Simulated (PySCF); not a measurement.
PySCF 2.14.0, BP86/def2-svp, df: Ti(O)(F)(NMe2) (C[N](C)[Ti](=[O])[F]), 12 atoms. The geometry is a generated start, not checked to be a minimum at this level.

| Item | Value |
|---|---|
| task | energy |
| method | bp86 |
| basis | def2-svp |
| two-electron scheme | density fitting |
| mol.max_memory | 3000 MB |
| mf.max_cycle | 100 |
| mf.conv_tol | 1e-09 (default) |
| mf.grids.level | 3 (default) |
| basis functions | 131 |
| grid points | 150240 |

```xyz
12

Ti     1.2998    -1.1741     0.6733
O      2.3767    -0.0892     0.1853
F      1.0893    -1.0887     2.4254
N     -0.3174    -0.5676    -0.0878
C     -0.1960    -0.0785    -1.4600
C     -0.8377     0.5063     0.7628
H     -1.1804     0.2406    -1.8289
H      0.4969     0.7808    -1.5107
H      0.1783    -0.8814    -2.1067
H     -0.1024     1.3436     0.8292
H     -1.7762     0.8927     0.3483
H     -1.0309     0.1158     1.7699
```

Charge 0 and multiplicity 1 are set for this test and not shown to be the ground state.

With the defaults (mf.DIIS = CDIIS, mf.diis_space = 8, mf.diis = true, mf.damp = 0, mf.diis_start_cycle = 1, mf.init_guess = minao, mf.level_shift = 0, mf.diis_damp = 0) it converges in 16 Fock builds. One run each on 2 threads, 1 BLAS thread, with these changes:
- mf.diis = false
- mf.diis_space = 5
- mf.init_guess = huckel
- mf.diis_space = 3
- mf.level_shift = 1 Hartree
- mf.DIIS = EDIIS
- mf.diis_damp = 0.3
- mf.diis = false, mf.damp = 0.7, mf.diis_start_cycle = 999
- mf.damp = 0.3, mf.diis_start_cycle = 4

Task: Which runs fail or end elsewhere than the default run?

Result: No convergence: mf.DIIS = EDIIS; mf.diis_space = 3; mf.diis = false; mf.diis = false, mf.damp = 0.7, mf.diis_start_cycle = 999 (the run ends without SCF convergence in 100 cycles). The rest reach the solution of the defaults.

| setting | Fock builds | end |
|---|---|---|
| mf.diis_damp = 0.3 | 14 | same solution |
| the defaults | 16 | same solution |
| mf.init_guess = huckel | 20 | same solution |
| mf.damp = 0.3, mf.diis_start_cycle = 4 | 23 | same solution |
| mf.diis_space = 5 | 24 | same solution |
| mf.level_shift = 1 Hartree | 67 | same solution |
| mf.DIIS = EDIIS | 101 | no convergence |
| mf.diis_space = 3 | 101 | no convergence |
| mf.diis = false | 101 | no convergence |
| mf.diis = false, mf.damp = 0.7, mf.diis_start_cycle = 999 | 101 | no convergence |
